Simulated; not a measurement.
System: WBr6 (R-3, No. 148; cell taken from a computed entry). Method: PBE-D3(BJ) (PAW).

Settings: plane-wave cutoff 500 eV, scalar-relativistic PAW data made under PBE.

Computed at the level's own relaxed cell.

Question: Predict the volume per atom, equilibrium lattice constant a and lattice parameter c.

Answer: 
- volume per atom: 29.50 Å³/atom
- equilibrium lattice constant a: 6.395 Å
- lattice parameter c: 17.490 Å

Note: the relaxation could not lower the start's symmetry, so the cell can be a saddle point above a distorted one.

Spin–orbit coupling is not included.

The program is a first-principles code.
